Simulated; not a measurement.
## Response to strain in SnTe

The reference is SnTe in the rock salt structure (space group Fm-3m, No. 225; a = 6.289 Å).

Strains are applied to the cell and any free atomic positions relax.

Computed with PBEsol (PAW; 420 eV plane waves; without spin-orbit coupling).

Notes on the quantities. band gap: in the base, the highest filled and lowest empty bands are inverted at L and lie 0.16 eV apart there. This is not a band gap, since without spin-orbit coupling the two bands cross close to L.

```json
[
 {"variant": "base", "band gap": "none (inverted bands that cross near L)", "shortest interatomic distance": "3.145 Å"},
 {"variant": "isotropic strain +1.50 %", "band gap": "zero", "shortest interatomic distance": "3.192 Å"},
 {"variant": "isotropic strain +2.00 %", "band gap": "zero", "shortest interatomic distance": "3.207 Å"},
 {"variant": "isotropic strain +2.50 %", "band gap": "zero", "shortest interatomic distance": "3.223 Å"},
 {"variant": "isotropic strain +3.00 %", "band gap": "0.09 eV", "shortest interatomic distance": "3.239 Å"}
]
```

With Te present, leaving out spin-orbit coupling can change the band edges. No phonon test of stability was made. All final runs are without spin polarisation. Gaps under 0.05 eV, about the width of the smearing, are given as zero. A zero or small gap of SnTe can be the functional's error rather than a property of the material.
